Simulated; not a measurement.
# Polytypes of CdTe

Each stacking of close-packed layers was relaxed in full (another structure type may lie lower); h and c name layers with hexagonal and cubic neighbours, and n counts the layers along c. The k-point meshes leave errors of the order of half a meV per atom in these differences.

Methods: PBE (plane waves to 420 eV, PAW); HSE06 (plane waves to 420 eV, PAW). Geometries and values that name no level are of the first. No spin–orbit coupling; with elements this heavy it can move edges by tenths of an eV. HSE06 ran on meshes of its own (6×6×2, 6×6×1); its edges and gaps are taken over the mesh and over extra points off it, mostly where PBE has its edges.

| polytype (h, c layers) | hexagonality (%) | space group | a (Å) | c/(n a) | E − E(3C), PBE (meV/atom) | PBE gap (eV) | HSE06 gap (eV) |
|---|---|---|---|---|---|---|---|
| 8H (hccchccc) | 25 | P6_3mc | 4.679 | 0.8173 | +0.9 | – | – |
| 8H (hcccccch) | 25 | P3m1 | 4.679 | 0.8173 | +0.9 | – | – |
| 15R (hcchc) | 40 | R3m | 4.678 | 0.8179 | +1.5 | – | – |
| 4H (hchc) | 50 | P6_3mc | 4.677 | 0.8181 | ___ | – | 1.44 |
| 9R (hch) | 67 | R3m | 4.676 | 0.8188 | +2.5 | 0.60 | – |
| 18R (hcchhh) | 67 | R3m | 4.676 | 0.8188 | +2.5 | – | – |
| 6H (hchhhc) | 67 | P3m1 | 4.676 | 0.8188 | +2.5 | 0.60 | 1.44 |

### Question
Complete the blanks.

### Answer

- 4H (hchc), E − E(3C), PBE (meV/atom): +1.9
